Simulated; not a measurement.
System: interstitial Li in wurtzite AlN (charge state +1). The step: one Li atom jumps by itself; the atom moves 2.50 Å along (0.00, 0.00, -0.50) of the unit cell; the moving atom starts with neighbours 3 Al at 2.26, 3 Al at 2.36; 3 N at 1.93, 3 N at 2.48 Å and ends with 3 Al at 2.26, 3 Al at 2.36; 3 N at 1.93, 3 N at 2.48 Å. DFT values are from the program (plane-wave PAW, 420 eV unless said) in a cell of 72 host sites, spin-restricted, static, with no finite-size correction. The charge state is imposed; whether it is stable for some Fermi level was not computed. Sites that were not tried may lie lower. For the PBE band: the saddle point's order was not checked, and it lies on a symmetry element of the cell, where a band can be held.

| Level | Forward barrier (eV) | Cost of the band or of the saddle's single point |
|---|---|---|
| CHGNet universal potential (has no charge state), its own band | 0.95 | - |
| PBE, the Γ point alone, band relaxed | 1.42 | around 5 core-minutes (rough) |
| PBE, a 2×2×2 k-point mesh shifted by half a step along c, same geometries | 1.42 | about 80 core-seconds (a rough figure) |
| r2SCAN at 500 eV, the Γ point alone, same geometries | (withheld) | about 40 core-seconds (a rough figure) |

What belongs in the gaps?


- r2SCAN at 500 eV, the Γ point alone, same geometries, Forward barrier (eV): 1.46

The program is an electronic-structure code.
